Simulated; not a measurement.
The reference is AlN in the zinc blende structure (space group F-43m, No. 216; a = 4.4032 Å). Axes: x, y, z lie along the cube axes.

Method: PBE/PAW, no SOC.

Strains are applied to the cell and any free atomic positions relax; under biaxial strain the out-of-plane vector relaxes too.

One change was made to it. Results:

| quantity | base | after |
|---|---|---|
| pressure (mean of the normal stresses, compression positive) | 0.00 GPa | -1.31 GPa |
| energy relative to the base (free energy F) | 0 meV/atom | +0.6 meV/atom |
| band gap | 3.31 eV | 3.28 eV |
| valence-band top at Γ (three highest levels, from the VBM) | 0.00, 0.00, 0.00 eV | 0.00, -0.05, -0.05 eV |

Problem. Which of these changes matches the shifts?
(A) biaxial strain +0.42 %, plane normal [111], relaxed out of plane
(B) biaxial strain −2.50 %, plane normal [111], relaxed out of plane
(C) biaxial strain −1.67 %, plane normal [111], relaxed out of plane
(D) biaxial strain −2.08 %, plane normal [111], relaxed out of plane
(E) biaxial strain +1.67 %, plane normal [111], relaxed out of plane

Solution. A, biaxial strain +0.42 %, plane normal [111], relaxed out of plane. For comparison, the energy relative to the base in the other runs: biaxial strain −1.67 %, plane normal [111], relaxed out of plane gives +9.2 meV/atom; biaxial strain +1.67 %, plane normal [111], relaxed out of plane gives +8.6 meV/atom; biaxial strain −2.50 %, plane normal [111], relaxed out of plane gives +21 meV/atom; biaxial strain −2.08 %, plane normal [111], relaxed out of plane gives +14 meV/atom.

No phonon test of stability was made. This is not the structure that AlN has at room temperature and ambient pressure.
